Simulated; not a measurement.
Take ZrSi in a hypothetical rock salt structure (space group Fm-3m, No. 225; a = 5.341 Å) as the base.

The other end (x = 1) is SrSi in the same hypothetical rock salt structure (space group Fm-3m, No. 225): 31.64 Å³/atom, gap zero.

The values are results of Kohn–Sham DFT with the PBEsol functional, run with PAW and 420 eV plane waves, no SOC, not measurements.

Before the change:

The density is 5.20 g/cm³.

It is then changed as follows: Sr replaces 50.0 % of the Zr, ordered in a cell of 8 atoms (starting symmetry C2/m) and fully relaxed.

Starting cell:

```yaml
crystal:
  lattice:
    - [0.00000, -2.93741, -2.93741]
    - [-2.93741, -2.93741, 5.87482]
    - [-5.87482, 2.93741, -2.93741]
  atoms:
    - { symbol: Si, position: [0.00000, 0.00000, 0.00000] }
    - { symbol: Si, position: [0.50000, 0.00000, 0.50000] }
    - { symbol: Si, position: [0.75000, 0.50000, 0.25000] }
    - { symbol: Si, position: [0.25000, 0.50000, 0.75000] }
    - { symbol: Zr, position: [0.87500, 0.75000, 0.62500] }
    - { symbol: Sr, position: [0.37500, 0.75000, 0.12500] }
    - { symbol: Sr, position: [0.62500, 0.25000, 0.87500] }
    - { symbol: Zr, position: [0.12500, 0.25000, 0.37500] }
```

Problem. Predict the new deviation of the volume from the linear, mixing energy and density.

Solution. The deviation of the volume from the linear (Vegard-type) interpolation is -8.4 %; the mixing energy comes out as -0.21 eV/atom (to 0.01 eV only: unlike meshes or grids); the density drops by 1.00 g/cm³ (5.20 g/cm³ → 4.20 g/cm³).

These are small ordered cells, not random alloys; other orderings at the same x differ. The mixed cell doesn't stay rock salt: within C2/m it relaxes to a structure with Si–Si bonds of 2.45 Å, so the volume deviation and the mixing energy include this reconstruction and aren't those of mixing on a rock salt lattice. Relaxations keep the symmetry of their start, so a distortion to a lower symmetry is not found. Run without spin polarisation: ZrSi, SrSi and SrZrSi2.
